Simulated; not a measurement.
Tetragonal perovskite PbTiO3, treated with revPBE (plane waves, PAW).

Numerical settings: plane-wave cutoff 520 eV, 10×10×8 k mesh (along the axes of the cell as run), Fermi–Dirac smearing 0.01 eV, no spin polarisation, scalar-relativistic PAW data made under PBE.

Shape and atoms are relaxed at each volume.

Pressure at four volumes; x = ln(V/14.748 Å³). One pressure is withheld.

```json
[
 {"V (Å³/atom)": "14.158", "x": "-0.0408", "P (GPa)": "1.82"},
 {"V (Å³/atom)": "14.748", "x": "0.0000", "P (GPa)": "0.00"},
 {"V (Å³/atom)": "15.043", "x": "0.0198", "P (GPa)": "-0.79"},
 {"V (Å³/atom)": "15.338", "x": "0.0392", "P (GPa)": "?"}
]
```

Task: Pass a parabola P(x) through the three rows shown, estimate the bulk modulus and its pressure derivative near zero pressure, and predict the withheld pressure.

Result: Slopes between the rows: (0.00 − (1.82))/(0.0000 − (-0.0408)) = -44.61 and (-0.79 − (0.00))/(0.0198 − (0.0000)) = -39.90 GPa. Their difference over the span 0.0606 is c = 4.71/0.0606 = 77.7 GPa, so P(x) = 1.82 + (-44.61)(x − (-0.0408)) + 77.7 (x − (-0.0408))(x − (0.0000)). At the middle row B = −dP/dx = −[-44.61 + 77.7 × 0.0408] = 41.4 GPa, and B′ = dB/dP = 2c/B = 3.8. At x = 0.0392 the parabola gives -1.51 GPa; the run gives -1.46 GPa. The Birch–Murnaghan fit to the energies at all volumes has B0 = 41.1 GPa and B′ = 4.6.

Note: the cell is over a tenth larger than the published one: the level's own overestimate first of all, though another phase or state, or a fault of the published cell, is possible; the bulk modulus comes from volumes at which shape and atoms were relaxed.

Spin–orbit coupling is not included; it can shift volumes and moduli of such heavy elements.

The program is a first-principles code.
